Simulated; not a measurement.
A periodic model of molten silicon (Si₈₀): The frame is taken from the liquid, at a set temperature of 1900 K (mean kinetic temperature of the stretch 1999 K), run with the CHGNet potential and a short-range wall. The volume is set by the preparation, not predicted. It is a model cell: composition and starting density were chosen by hand, and all elements were melted together. Levels lie close to the Fermi energy in this frame, and no moments were tried. The stretch lasted under a few ps.

```
Si
1.0
   11.66086     0.00000     0.00000
    0.00000    11.66086     0.00000
    0.00000     0.00000    11.66086
Si
80
Direct
  0.22906   0.25444   0.71260
  0.15046   0.94565   0.85603
  0.20085   0.88120   0.66398
  0.94541   0.84535   0.68614
  0.58188   0.18259   0.02896
  0.10301   0.95289   0.30286
  0.30157   0.23807   0.30872
  0.92072   0.35530   0.76166
  0.51376   0.80381   0.63939
  0.20435   0.09149   0.21299
  0.45673   0.39850   0.54932
  0.54834   0.69968   0.32438
  0.06410   0.72913   0.50294
  0.23173   0.55783   0.86807
  0.70963   0.00074   0.10291
  0.14486   0.52781   0.04885
  0.65086   0.95912   0.55334
  0.75103   0.90954   0.73007
  0.57587   0.76894   0.11668
  0.17130   0.35346   0.18983
  0.76282   0.27715   0.06939
  0.33158   0.90890   0.26168
  0.81213   0.78203   0.27148
  0.54521   0.58074   0.58936
  0.11833   0.72422   0.85362
  0.88884   0.00745   0.24558
  0.44357   0.34151   0.75998
  0.55965   0.52070   0.40730
  0.65497   0.04804   0.86365
  0.85717   0.41668   0.58968
  0.52460   0.93016   0.00160
  0.72718   0.56323   0.66899
  0.74432   0.47044   0.28790
  0.88566   0.98536   0.87709
  0.86596   0.76610   0.86583
  0.97255   0.15998   0.80898
  0.21336   0.46124   0.63664
  0.58142   0.27574   0.21130
  0.60827   0.81203   0.85015
  0.44898   0.09612   0.91620
  0.30934   0.80766   0.84879
  0.27777   0.69060   0.13778
  0.94287   0.29642   0.99689
  0.98830   0.71843   0.18950
  0.37053   0.66048   0.95329
  0.59410   0.22061   0.75342
  0.61959   0.16250   0.55949
  0.73132   0.33116   0.83639
  0.86126   0.54750   0.94223
  0.99019   0.15719   0.43932
  0.46911   0.12989   0.43687
  0.86683   0.62053   0.50891
  0.42744   0.41858   0.27810
  0.80590   0.05948   0.43346
  0.47661   0.40133   0.09053
  0.15506   0.40817   0.40095
  0.34318   0.00269   0.58107
  0.65528   0.94198   0.31888
  0.14989   0.22465   0.04070
  0.33246   0.61399   0.30501
  0.06850   0.03452   0.03107
  0.14377   0.61879   0.30218
  0.90735   0.07180   0.62087
  0.74846   0.15501   0.24307
  0.91188   0.86812   0.04167
  0.04696   0.57657   0.66549
  0.00637   0.95072   0.47545
  0.44379   0.92872   0.77811
  0.31672   0.08461   0.75785
  0.14380   0.08281   0.58137
  0.55342   0.58058   0.00037
  0.67590   0.52380   0.86043
  0.85929   0.59700   0.13518
  0.68359   0.34121   0.46933
  0.48767   0.89324   0.40764
  0.96617   0.42369   0.16562
  0.89728   0.36882   0.34957
  0.26764   0.80459   0.41055
  0.75309   0.76594   0.58015
  0.37583   0.29024   0.94663
```

These are PBE, scalar-relativistic without spin-orbit coupling (plane waves to 420 eV, PAW) values and carry that method's errors. Sampling: one k-point at (1/4, 1/4, 1/4); Fermi-Dirac width 0.1 eV; no spin polarisation. One k-point is coarse where levels lie close to the Fermi energy, as here: forces can move by some tenths of an eV/Å on a denser mesh.

### Question
What static pressure (without the ions' kinetic part) does the frame have on this sampling and cutoff?

### Answer
-1.48 GPa

### Question
Which atoms bear the largest forces, and how large is the r.m.s. force component?

### Answer
Si60 (2.88 eV/Å along [0.91, 0.01, 0.41]), Si44 (2.84 eV/Å along [0.78, 0.59, 0.19]), Si73 (2.58 eV/Å along [-0.71, -0.70, -0.03]), Si62 (2.49 eV/Å along [-0.95, 0.01, 0.30]), Si14 (2.31 eV/Å along [-0.34, -0.70, -0.63]), Si28 (2.22 eV/Å along [0.47, -0.53, -0.71]), Si30 (2.20 eV/Å along [-0.44, 0.32, -0.84]), Si45 (2.18 eV/Å along [0.73, -0.22, 0.65]). The r.m.s. component is 0.79 eV/Å.
